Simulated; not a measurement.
A computed series for VPbO3: pressure series

Take VPbO3 (space group P4mm, No. 99; ferromagnetic) as the base.

```
CELL_PARAMETERS angstrom
      3.75111     0.00000     0.00000
      0.00000     3.75111     0.00000
      0.00000     0.00000     4.73230
ATOMIC_POSITIONS crystal
  V  0.00000 0.00000 0.56753
  Pb 0.50000 0.50000 0.00740
  O  0.00000 0.00000 0.21673
  O  0.00000 0.50000 0.68996
  O  0.50000 0.00000 0.68996
```

Cell and atoms are relaxed at each pressure.

All numbers come from PBEsol (plane waves to 420 eV, PAW, scalar-relativistic without spin-orbit coupling).

Computed cases, in order: pressure −1 GPa; 0 GPa (base); pressure 0.3 GPa; pressure 0.7 GPa; pressure 1.5 GPa; pressure 3 GPa; pressure 5 GPa; pressure 7.5 GPa; pressure 10 GPa.

Q: Between which two neighbouring cases do the magnetic moments vanish or appear?

A: Between pressure 1.5 GPa (ferromagnetic) and pressure 3 GPa (non-magnetic). The whole series: pressure −1 GPa: ferromagnetic; 0 GPa (base): ferromagnetic; pressure 0.3 GPa: ferromagnetic; pressure 0.7 GPa: ferromagnetic; pressure 1.5 GPa: ferromagnetic; pressure 3 GPa: non-magnetic; pressure 5 GPa: non-magnetic; pressure 7.5 GPa: non-magnetic; pressure 10 GPa: non-magnetic.

The magnetic state is the one reached from the starting moments; the real material's order can differ, and small cells can't hold many antiferromagnetic ones. From pressure 3 GPa on, the axis ratios lie over 15 % from the base's, so the cell there is far from its starting form. Load acts through the strain it causes; cell and atoms are relaxed under it. Whether these cells are dynamically stable was not tested. Competing high-pressure phases were not computed. Starting moments died away, wholly or in part, for pressure 3 GPa, pressure 5 GPa, pressure 7.5 GPa and pressure 10 GPa; another magnetic solution may exist. No Hubbard U is applied, and correlation can decide whether such a compound is a metal. Along this pressure series the structure jumps between pressure 1.5 GPa and pressure 3 GPa; cells beyond that are another form of it.

The program is an electronic-structure code.
